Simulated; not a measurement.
Start of a relaxation of Mg-slab on MoS2 (a run towards one local minimum of the spacing) (MoS2 trigonal-prismatic (1H); facing atoms over hollows or bridges; layers strained to one cell):

```xyz
7
Lattice="3.1540 0.0000 0.0000 -1.5770 2.7314 0.0000 0.0000 0.0000 31.7000" Properties=species:S:1:pos:R:3 pbc="T T T"
S      1.5770     0.9105     9.0000
Mo     0.0000     1.8210    10.5600
S      1.5770     0.9105    12.1200
Mg     0.0000     1.8210    15.0200
Mg     0.0000     0.0000    17.5800
Mg     0.0000     1.8210    20.1400
Mg     0.0000     0.0000    22.7000
```

Computed with PBE (plane waves to 420 eV, PAW). No spin–orbit coupling; the runs are not spin-polarised. Its k-point mesh 15×15×1, Fermi–Dirac width 0.05 eV. A dipole correction is on.

Without a dispersion term the force test is met over a range of spacings. Held fixed: the whole cell; x and y of atoms 6, 7 are held; free forces relaxed under 0.012 eV/Å.

Question: What does it relax into, and how much energy is released?

Answer: The energy falls by 0.030 eV, and the end has space group P3m1, which the start had and the run cannot lower; the largest move of an atom within the cell is 0.212 Å (Mg7).

```xyz
7
Lattice="3.1540 0.0000 0.0000 -1.5770 2.7314 0.0000 0.0000 0.0000 31.7000" Properties=species:S:1:pos:R:3 pbc="T T T"
S      1.5770     0.9105     8.8943
Mo     0.0000     1.8210    10.4672
S      1.5770     0.9105    12.0605
Mg     0.0000     1.8210    14.9382
Mg     0.0000     0.0000    17.6012
Mg     0.0000     1.8210    20.2468
Mg     0.0000     0.0000    22.9117
```
